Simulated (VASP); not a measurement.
KI: energy against strain

KI (rock salt, Fm-3m, 43.248 Å³/atom and stress up to 0.03 GPa in the relaxed cell, cube axes along x, y and z) under an equal strain ε along x and y, with z held. PBEsol in VASP (plane waves, PAW), 480 eV, 8×8×8 Γ-centred mesh, Gaussian smearing 0.05 eV; ions are relaxed, or left where forces stay under 0.02 eV/Å, within the symmetry of each cell.

Here s stands for strain and y for E less E0.

```csv
strain (%),E less E0 (meV/atom)
-1.50,1.96
-1.00,0.81
-0.50,0.17
0.00,0.00
0.50,0.27
1.00,0.95
1.50,2.02
3.00,?
```

Fit y of the 7 rows that show it with a parabola. Least squares gives y = -0.002 + 0.0400·s + 0.8848·s². Residuals (row less fit): 0.031, -0.033, -0.029, 0.002, 0.031, 0.027, -0.029; standard error 0.037 (degrees of freedom: 4). Twice the quadratic coefficient over the volume, 2 × 0.8848 meV × 10⁴ × 0.1602 / 43.248 Å³, is the elastic constants 2(C11 + C12) = 66 ± 1 GPa (± standard error of the fit, which holds the terms cut off).

Q: Estimate the missing y (s = 3.00); what did the run itself give?

A: y = -0.002 + 0.0400 × 3.0 + 0.8848 × 3.0² = 8.081 meV/atom. The calculation gives 7.27 meV/atom, 0.811 meV/atom below the prediction (11.2 % of the range of y in the table). The row lies outside the fitted rows, so this is an extrapolation. From the scatter of the fitted rows alone, a prediction at this place has a standard error of 0.141 meV/atom, so the miss is 5.8 times that.

A polynomial of degree 3 through the 12 other runs of the series gives 7.23 there, so most of the miss is curvature that the fit leaves out. Spin-orbit coupling is left out, which can shift these values for the heavy elements here. Rows are the converged runs of the series near zero and its far end, less any whose ions stayed unrelaxed beside relaxed ones; series whose fitted rows scatter by over a few per cent of the range, as at a crossing or softening among them, aren't shown in this form. Most that stay on the fit to the last digits aren't either.
